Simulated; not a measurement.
Structures of equal composition on the (111) surface of fcc Au: a pseudomorphic layer of Ta in the host's stacking; a pseudomorphic layer of Ta in the other hollow. The slabs share one bottom face, and each structure is named by its start. These are constructed structures in small cells; real faces may alloy, dewet or reconstruct in larger ones, and not all known structures of the face are among them. Slabs of six Au layers (about 12 Å) with the Ta layer on top, Fermi-Dirac smearing of 0.1 eV. Bottom of the slabs: a bare face, its two planes held. Relaxed from the named starts with such symmetry as they have, on meshes of like density; energies extrapolated to zero smearing; no spin-orbit coupling, no U. Spin-polarised runs, if any, are marked in brackets, and their order is one that fits the cell; the others ran without spin.

These are PBE (plane waves to 420 eV, PAW) values and carry that method's errors.

**Question.** Rank these by energy per 1x1 cell (lowest first), as PBE gives it.

**Answer.** a pseudomorphic layer of Ta in the host's stacking (0.000 eV), a pseudomorphic layer of Ta in the other hollow (0.021 eV)
